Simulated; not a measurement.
# Zinc-blende MgSe (model structure): band gap by level of theory

No measured value is used here.

| level (code) | value (eV) | cell (Å³/atom) |
|---|---|---|
| LDA | ? | 25.30 |
| PBEsol | 2.52 | 26.16 |
| r²SCAN | 3.33 | 26.29 |
| HSE06 | 3.60 | 26.38 |
| PBE0 | 4.27 | 26.29 |

Task: What belongs in the gaps?

Result: 
- LDA, value (eV): 2.55

Computed values are for a static lattice. Spin–orbit coupling is included only where a level's name says +SOC; with heavier elements it mostly lowers gaps and can invert bands.  LDA, PBEsol, r²SCAN, HSE06, PBE0: the gap is read on the k mesh or supercell of the run alone and can be too large. Values are at the level's own equilibrium cell; PBE0 at the r²SCAN cell. K meshes differ between the levels. The program's density-functional and Hartree–Fock values are scalar-relativistic unless marked +SOC, with PAW data made under PBE.

A model structure was made by putting elements into a prototype or built by hand; it is no filed structure, need not be a known phase, and can be a saddle point held by its symmetry.
